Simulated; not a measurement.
## Ag: uniaxial strain ε_zz = +2.50 %

Base system: Ag in the fcc (Cu type) structure (space group Fm-3m, No. 225; a = 4.148 Å; relaxed with 0.1 eV smearing). Axes: x, y, z lie along the cube axes.

One thing is altered: uniaxial strain ε_zz = +2.50 %, all other strain components held at zero; the atoms relax in the strained cell.

All numbers come from PBE, PAW, 420 eV (no spin-orbit coupling). k-mesh 27×27×27 (Γ-centred); smearing 0.1 eV (Fermi–Dirac).

| quantity | base | changed | shift |
|---|---|---|---|
| volume per atom | 17.85 Å³ | 18.29 Å³ | +0.446 Å³ |
| space group | Fm-3m (No. 225) | I4/mmm (No. 139) | – |
| energy relative to the base (free energy F) | 0 meV/atom | +3.6 meV/atom | +3.6 meV/atom |
| pressure (mean of the normal stresses, compression positive) | 0.0 GPa | -2.1 GPa | -2.1 GPa |
| band gap | zero | zero | – |
| stress (xx, yy, zz, yz, xz, xy; compression positive) | – | (-1.8, -1.8, -2.5, 0.0, 0.0, 0.0) GPa | – |

Whether these cells are dynamically stable was not tested.
